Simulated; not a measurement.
**Lattice parameter a of GeS2 (I-42d, No. 122, 6 atoms in the cell; start mp-7582) at several levels of theory**

No measured value is used here.

Put these levels in order of the lattice parameter a that they give for GeS2 (I-42d, No. 122, 6 atoms in the cell; start mp-7582), smallest first: LDA, PBE, PBE-D3(BJ), PBE-D4, PBEsol.

LDA (5.371 Å), PBE-D4 (5.430 Å), PBE-D3(BJ) (5.457 Å), PBEsol (5.596 Å), PBE (5.802 Å)

LDA, PBEsol, PBE-D4, PBE-D3(BJ), PBE: the relaxation could not lower the start's symmetry, so the cell can be a saddle point above a distorted one. The program's density-functional and Hartree–Fock values are scalar-relativistic unless marked +SOC, with PAW data made under PBE.

A start named mp-… is a Materials Project structure, which need not be a measured phase.
